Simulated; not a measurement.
Response to strain in SrO

Start from SrO in the rock salt structure (space group Fm-3m, No. 225; a = 5.1224 Å). Axes: x, y, z lie along the cube axes.

Strains are applied to the cell and any free atomic positions relax.

All numbers come from PBEsol/PAW, no SOC.

Candidates:
(a) tensor shear ε_xy = +0.86 %
(b) tensor shear ε_xy = +1.14 %
(c) tensor shear ε_xy = +1.71 %
(d) tensor shear ε_xy = +0.29 %
(e) tensor shear ε_xy = +1.43 %

Notes on the quantities. energy relative to the base: free energy F.

### Question
Order them by energy relative to the base, highest first.

### Answer
(c) tensor shear ε_xy = +1.71 % (+3.3 meV/atom), (e) tensor shear ε_xy = +1.43 % (+2.3 meV/atom), (b) tensor shear ε_xy = +1.14 % (+1.5 meV/atom), (a) tensor shear ε_xy = +0.86 % (+0.8 meV/atom), (d) tensor shear ε_xy = +0.29 % (+0.1 meV/atom)

Stability against distortions was not tested.
